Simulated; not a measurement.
A structure of Cu-slab on GaN(0001), H below, bare-slab (a run towards one local minimum of the spacing) (layers strained to one cell) off equilibrium:

```xyz
56
Lattice="6.4009 0.0000 0.0000 -3.2004 5.5433 0.0000 0.0000 0.0000 33.4510" Properties=species:S:1:pos:R:3 pbc="T T T"
N      0.0000     1.8478    10.0500
N     -1.6002     4.6194    10.0500
N      3.2004     1.8478    10.0500
N      1.6002     4.6194    10.0500
Ga     1.6002     0.9239    10.7205
Ga     0.0000     3.6955    10.7205
Ga     4.8007     0.9239    10.7205
Ga     3.2004     3.6955    10.7205
N      1.6002     0.9239    12.6805
N      0.0000     3.6955    12.6805
N      4.8007     0.9239    12.6805
N      3.2004     3.6955    12.6805
Ga     0.0000     1.8478    13.3509
Ga    -1.6002     4.6194    13.3509
Ga     3.2004     1.8478    13.3509
Ga     1.6002     4.6194    13.3509
N      0.0000     1.8478    15.3109
N     -1.6002     4.6194    15.3109
N      3.2004     1.8478    15.3109
N      1.6002     4.6194    15.3109
Ga     1.6002     0.9239    15.9814
Ga     0.0000     3.6955    15.9814
Ga     4.8007     0.9239    15.9814
Ga     3.2004     3.6955    15.9814
H      0.0000     1.8478     9.0000
H     -1.6002     4.6194     9.0000
H      3.2004     1.8478     9.0000
H      1.6002     4.6194     9.0000
Cu     0.4572     1.3198    18.2674
Cu     0.0000     3.6955    18.2674
Cu     2.7432     0.5279    18.2674
Cu     2.2860     2.9036    18.2674
Cu     1.8288     5.2793    18.2674
Cu     4.5720     2.1117    18.2674
Cu    -2.2860     4.4874    18.2674
Cu     0.9144     2.6397    20.3285
Cu     0.4572     5.0154    20.3285
Cu     3.2004     1.8478    20.3285
Cu     2.7432     4.2235    20.3285
Cu     5.4865     1.0559    20.3285
Cu    -1.3716     3.4316    20.3285
Cu     1.3716     0.2640    20.3285
Cu     1.8288     1.5838    22.3897
Cu     1.3716     3.9595    22.3897
Cu     4.1148     0.7919    22.3897
Cu     3.6576     3.1676    22.3897
Cu     6.4009     0.0000    22.3897
Cu    -0.4572     2.3757    22.3897
Cu    -0.9144     4.7514    22.3897
Cu     0.4572     1.3198    24.4508
Cu     0.0000     3.6955    24.4508
Cu     2.7432     0.5279    24.4508
Cu     2.2860     2.9036    24.4508
Cu     1.8288     5.2793    24.4508
Cu     4.5720     2.1117    24.4508
Cu    -2.2860     4.4874    24.4508
```

The numbers are results of PBE+D3(BJ) (plane waves to 420 eV, PAW), not measurements. Spin–orbit coupling is left out. Its k-point mesh 6×6×1, Fermi–Dirac width 0.05 eV. A dipole correction is on.

Q: What forces act on the atoms (eV/Å, in the order given)?

A: 
| atom | Fx | Fy | Fz |
|---|---|---|---|
| N1 | 0.000 | 0.000 | -0.645 |
| N2 | 0.000 | 0.000 | -0.645 |
| N3 | 0.000 | 0.000 | -0.647 |
| N4 | 0.000 | 0.000 | -0.645 |
| Ga5 | 0.001 | 0.000 | 0.433 |
| Ga6 | 0.000 | 0.000 | 0.429 |
| Ga7 | -0.001 | 0.001 | 0.433 |
| Ga8 | -0.001 | -0.001 | 0.433 |
| N9 | 0.004 | 0.000 | -0.981 |
| N10 | 0.000 | 0.000 | -0.965 |
| N11 | -0.002 | 0.003 | -0.981 |
| N12 | -0.002 | -0.003 | -0.981 |
| Ga13 | 0.008 | -0.019 | 0.787 |
| Ga14 | -0.020 | 0.002 | 0.787 |
| Ga15 | 0.000 | 0.000 | 0.760 |
| Ga16 | 0.012 | 0.017 | 0.787 |
| N17 | 0.012 | -0.041 | -1.261 |
| N18 | -0.042 | 0.010 | -1.261 |
| N19 | 0.000 | 0.000 | -1.230 |
| N20 | 0.030 | 0.031 | -1.261 |
| Ga21 | 0.006 | -0.014 | 0.962 |
| Ga22 | 0.000 | 0.000 | 0.159 |
| Ga23 | 0.009 | 0.012 | 0.962 |
| Ga24 | -0.015 | 0.002 | 0.962 |
| H25 | 0.000 | 0.000 | 0.760 |
| H26 | 0.000 | 0.000 | 0.760 |
| H27 | 0.000 | 0.000 | 0.760 |
| H28 | 0.000 | 0.000 | 0.760 |
| Cu29 | 0.095 | -0.024 | -0.517 |
| Cu30 | 0.000 | 0.000 | 0.782 |
| Cu31 | -0.072 | -0.047 | -0.501 |
| Cu32 | -0.005 | 0.086 | -0.501 |
| Cu33 | -0.027 | 0.094 | -0.517 |
| Cu34 | 0.077 | -0.039 | -0.501 |
| Cu35 | -0.068 | -0.070 | -0.517 |
| Cu36 | 0.000 | 0.012 | 0.121 |
| Cu37 | -0.010 | -0.006 | 0.121 |
| Cu38 | 0.000 | 0.000 | 0.227 |
| Cu39 | -0.029 | -0.006 | 0.097 |
| Cu40 | 0.009 | 0.028 | 0.097 |
| Cu41 | 0.011 | -0.006 | 0.121 |
| Cu42 | 0.020 | -0.022 | 0.097 |
| Cu43 | -0.006 | -0.039 | -0.060 |
| Cu44 | -0.017 | -0.014 | -0.085 |
| Cu45 | 0.037 | 0.014 | -0.060 |
| Cu46 | -0.031 | 0.025 | -0.060 |
| Cu47 | 0.000 | 0.000 | -0.081 |
| Cu48 | -0.004 | 0.022 | -0.085 |
| Cu49 | 0.021 | -0.008 | -0.085 |
| Cu50 | -0.001 | -0.001 | 0.361 |
| Cu51 | 0.000 | 0.000 | 0.339 |
| Cu52 | 0.007 | 0.004 | 0.352 |
| Cu53 | 0.001 | -0.008 | 0.352 |
| Cu54 | 0.002 | 0.000 | 0.361 |
| Cu55 | -0.007 | 0.003 | 0.352 |
| Cu56 | 0.000 | 0.002 | 0.361 |
